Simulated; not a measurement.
Data:

End structure of H2O on the 1x1 (0001) surface of hcp Ti, one in a 2x2 cell, started at the site 'hollow Ti-Ti-Ti over Ti at depth 2.2 Å':

```
CELL_PARAMETERS angstrom
      5.87727     0.00000     0.00000
     -2.93864     5.08987     0.00000
      0.00000     0.00000    26.00000
ATOMIC_POSITIONS crystal
  Ti 0.33333 0.16667 0.36988
  Ti 0.33333 0.66667 0.36988
  Ti 0.83333 0.16667 0.36988
  Ti 0.83333 0.66667 0.36988
  Ti 0.16667 0.33333 0.45305
  Ti 0.16667 0.83333 0.45305
  Ti 0.66667 0.33333 0.45305
  Ti 0.66667 0.83333 0.45305
  Ti 0.32932 0.15816 0.55055
  Ti 0.33503 0.65690 0.54587
  Ti 0.84059 0.17990 0.54544
  Ti 0.82257 0.65763 0.54573
  Ti 0.15853 0.33062 0.63472
  Ti 0.14870 0.79730 0.62918
  Ti 0.67318 0.33128 0.63433
  Ti 0.67883 0.85805 0.62654
  O  0.41655 0.33003 0.70182
  H  0.50109 0.48977 0.72320
  H  0.34380 0.17125 0.72355
```

Model: 19-atom slab, 6.8 Å thick at the start under the adsorbate (thin: gaps and levels are the slab's own), 6x6x1 mesh, Fermi-Dirac 0.1 eV, dipole correction, single point; no symmetry held, on the structure that PBE left; no spin, no spin-orbit, no U, no dispersion correction. At the end it is bonded to 2 Ti. In PBE it is, or lies within 0.03 eV of, the lowest of the starts that converged; the order may differ at this level.

A negative adsorption energy means that the adsorbate is more stable on the surface than in its reference.

Task: What is the computed change of the step from the bottom to the top vacuum level, against the clean slab (r2SCAN, at the PBE geometry run with an electronic-structure code)?

Result: -1.67 eV

Task: Estimate the adsorption energy against H2O(g) at the same level that r2SCAN, at the PBE geometry returns for this input.

Result: -908 meV

Task: What work function of the top face does r2SCAN, at the PBE geometry give?

Result: 2.84 eV
